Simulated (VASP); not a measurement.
PbS: shear stress against shear

PbS (rock salt, Fm-3m, 24.968 Å³/atom and stress up to 0.07 GPa in the relaxed cell, cube axes along x, y and z) under an engineering shear γ in the xy plane. LDA in VASP (plane waves, PAW), 480 eV, 10×10×10 Γ-centred mesh, Gaussian smearing 0.05 eV; ions are relaxed, or left where forces stay under 0.02 eV/Å, within the symmetry of each cell. Stress is positive for a compressed cell.

Here s stands for strain and y for shear stress.

```csv
strain (%),shear stress (GPa)
0.00,0.00
0.50,-0.09
1.00,-0.17
1.50,-0.27
3.00,?
```

The 4 complete rows are fitted with a straight line, y against s. Means: s 0.75000, y -0.133. About the means, the sum of products is -0.22250 and the sum of squares of s is 1.2500; the slope is their ratio. Least squares gives y = 0.001 - 0.1780·s. Residuals (row less fit): -0.001, -0.002, 0.007, -0.004; standard error 0.006 (degrees of freedom: 2). The slope gives the elastic constant C44 = 17.8 ± 0.5 GPa (± standard error of the fit, which holds the terms cut off).

Problem. Predict the withheld y at s = 3.00 from the fit, and compare with the calculation.

Solution. y = 0.001 - 0.1780 × 3.0 = -0.533 GPa. The calculation gives -0.55 GPa, 0.017 GPa below the prediction (3.1 % of the range of y in the table). The row lies outside the fitted rows, so this is an extrapolation. The scatter of the fitted rows lies at the last printed digit.

This level leaves no gap over 0.05 eV at strain 0.00, 0.50, 1.00, 1.50, 3.00 %. Spin-orbit coupling is left out, which can shift these values for the heavy elements here. Rows are the converged runs of the series near zero and its far end, less any whose ions stayed unrelaxed beside relaxed ones; series whose fitted rows scatter by over a few per cent of the range, as at a crossing or softening among them, aren't shown in this form. Most that stay on the fit to the last digits aren't either.
